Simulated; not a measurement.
The parent structure is CaMg2Bi2 (space group P-3m1, No. 164; a = 4.7347 Å, c = 7.5977 Å).

It is then changed as follows: every lattice vector is shortened by 0.51 %; the atoms relax in the strained cell.

Levels (PAW): PBEsol (420 eV, no spin-orbit coupling); PBEsol+SOC (420 eV, with spin-orbit coupling).

The geometry is relaxed with PBEsol.

| Item | Value |
|---|---|
| PBEsol valence-band top at Γ | 0.00, -0.12, -0.12 eV |
| PBEsol band gap | 0.58 eV |
| PBEsol gap character | direct at Γ |
| PBEsol width of the top valence band | 2.11 eV |

### Question
How does going to PBEsol+SOC change the valence-band top at Γ, band gap, gap character and width of the top valence band?

### Answer
The valence-band top at Γ (three highest Kramers pairs, from the VBM) changes from 0.00, -0.12, -0.12 eV to 0.00, -0.04, -1.41 eV; the band gap drops by 0.50 eV, from 0.58 eV to 0.08 eV; the gap character is still direct at Γ; the width of the top valence band rises by 0.21 eV to 2.32 eV.

Single points use the geometry relaxed with PBEsol. Differences between runs with and without spin-orbit coupling are approximate. With Bi present, leaving out spin-orbit coupling can change the band edges. No phonon test of stability was made.
